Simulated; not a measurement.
**A computed series for GaN: thickness series**

Consider GaN in the zinc blende structure (space group F-43m, No. 216; a = 4.549 Å). Axes: x, y, z lie along the cube axes.

Free-standing slabs (2 atom(s) a layer) normal to [110] with 15 Å of vacuum; in-plane cell held at bulk.

The values are results of an electronic-structure code, PBE, PAW, cutoff 420 eV, no SOC, earlier PAW set, not measurements.

Notes on the quantities. excess energy per area of both faces: slab less bulk energy over the cell's area: twice a surface energy; layer's space group: with vacuum.

```tsv
case	band gap	gap character	excess energy per area of both faces	shortest interatomic distance	layer's space group
base	1.54 eV	–	–	1.970 Å	–
1 layer	1.55 eV	indirect, U → Γ	–	1.723 Å	Pmm2 (No. 25)
2 layers	2.18 eV	indirect, k = (0.100, 0.429, 0) in the run's primitive reciprocal basis → Γ	2.59 J/m²	1.850 Å	Pmn2_1 (No. 31)
3 layers	1.21 eV	indirect, U → Γ	3.54 J/m²	1.863 Å	Pmm2 (No. 25)
4 layers	1.52 eV	indirect, Γ–Z (60 % along) → Γ	3.35 J/m²	1.864 Å	Pmn2_1 (No. 31)
5 layers	1.41 eV	indirect, Γ–Z (40 % along) → Γ	3.41 J/m²	1.862 Å	Pmm2 (No. 25)
6 layers	1.46 eV	indirect, Γ–Z (40 % along) → Γ	3.40 J/m²	1.862 Å	Pmn2_1 (No. 31)
7 layers	1.42 eV	indirect, k = (0, 0.143, 0) in the run's primitive reciprocal basis → Γ	3.40 J/m²	1.862 Å	Pmm2 (No. 25)
```

Slab and bulk use different k-meshes, which limits the precision of the excess energy. No phonon test of stability was made. This is not the structure that GaN has at room temperature and ambient pressure. k-point labels follow each cell's own Brillouin zone.
